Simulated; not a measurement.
System: S vacancy in Li2S (Fm-3m) (charge state +2). The step: a nearby S atom hops onto the vacant site; the atom moves 3.99 Å along (0.00, -0.49, 0.49) of the unit cell; the moving atom starts with neighbours 2 Li at 2.35, 6 Li at 2.50 Å and ends with 2 Li at 2.35, 6 Li at 2.50 Å. A PBE band (plane-wave PAW, the Γ point alone, 96 host sites, 76 SCF runs with any check of the saddle's order, static, no finite-size correction) gives a forward barrier of 1.93 eV. The program found a first-order saddle point. The charge state is imposed; whether it is stable for some Fermi level was not computed. Forms of the defect that were not tried may lie lower.

Single points at the band's start and saddle point can refine it. Rough cost of one point, in units of the band's mean SCF on the same machine:

```csv
Level,Cost of one point
"PBE, a 2×2×2 k-point mesh shifted by half a step",about 8
"r2SCAN at 500 eV, the Γ point alone",about 4
```

Question: Which of these move the barrier by more than 0.1 eV, and how far does each move it?

Answer: PBE, a 2×2×2 k-point mesh shifted by half a step: +0.04 eV; r2SCAN at 500 eV, the Γ point alone: +0.12 eV. Each functional is compared with PBE at the same k-points.

The program is a quantum-chemistry and plane-wave code.
